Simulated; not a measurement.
Take NaCl in the rock salt structure (space group Fm-3m, No. 225) as the base.

```yaml
crystal:
  lattice:
    - [0.00000, 2.84777, 2.84777]
    - [2.84777, 0.00000, 2.84777]
    - [2.84777, 2.84777, 0.00000]
  atoms:
    - { symbol: Na, position: [0.00000, 0.00000, 0.00000] }
    - { symbol: Cl, position: [0.50000, 0.50000, 0.50000] }
```

Cartesian axes are those of the cell as printed.

All numbers come from PBE, scalar-relativistic without spin-orbit coupling.

It is then changed as follows: the cell is stretched by 3.00 % along z with no lateral relaxation; the atoms relax in the strained cell.

Problem. Predict the stress tensor and what it implies for the stiffness.

Solution. Stress of the strained cell less that of the base (GPa, compression positive):
```
  -0.33    0.00    0.00
   0.00   -0.33    0.00
   0.00    0.00   -1.15
```

Then −Δσ_ii/ε with ε = 0.0300 gives secant stiffness values (nonlinear terms included at this strain): C33 ≈ 38 GPa, C13 ≈ 11 GPa and C23 ≈ 11 GPa.

No phonon test of stability was made.
